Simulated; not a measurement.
Where the default PAW files enter, the runs use the earlier of the program's two default sets.

# Evanescent states of MoS2 (P6_3/mmc, 6 atoms a cell, 17.4 Å³ an atom, 3 GPa at this level) along the normal of (110)

All values below come from r2SCAN (plane waves, PAW).

The gap is the functional's own. No spin-orbit coupling. Mid-gap values are interpolated on the energy grid.

Energies count from the valence-band top; κ is the least over a 6×4 mesh across the current.

```json
[
 {"E (eV)": "0.03", "κ (1/Å)": "0.072", "where": "Γ"},
 {"E (eV)": "0.09", "κ (1/Å)": "0.124", "where": "Γ"},
 {"E (eV)": "0.15", "κ (1/Å)": "0.161", "where": "Γ"},
 {"E (eV)": "0.21", "κ (1/Å)": "0.191", "where": "Γ"},
 {"E (eV)": "0.27", "κ (1/Å)": "0.207", "where": "Γ"},
 {"E (eV)": "0.33", "κ (1/Å)": "0.204", "where": "Γ"},
 {"E (eV)": "0.39", "κ (1/Å)": "0.201", "where": "Γ"},
 {"E (eV)": "0.45", "κ (1/Å)": "0.196", "where": "Γ"},
 {"E (eV)": "0.51", "κ (1/Å)": "0.191", "where": "Γ"},
 {"E (eV)": "0.57", "κ (1/Å)": "0.184", "where": "Γ"},
 {"E (eV)": "0.63", "κ (1/Å)": "0.177", "where": "Γ"},
 {"E (eV)": "0.69", "κ (1/Å)": "0.167", "where": "Γ"},
 {"E (eV)": "0.75", "κ (1/Å)": "0.157", "where": "Γ"},
 {"E (eV)": "0.81", "κ (1/Å)": "0.134", "where": "Γ"},
 {"E (eV)": "0.87", "κ (1/Å)": "0.095", "where": "Γ"}
]
```

Question: How thick must the barrier be to attenuate the transmission by 10^6 when the electrodes' Fermi level lies at 0.03 eV, and what attenuation does that film give at 0.51 eV?

Answer: d = 6 ln 10 / (2 × 0.072) = 95.9 Å. At 0.51 eV it gives 6 × 0.191/0.072 = 15.9 decades.
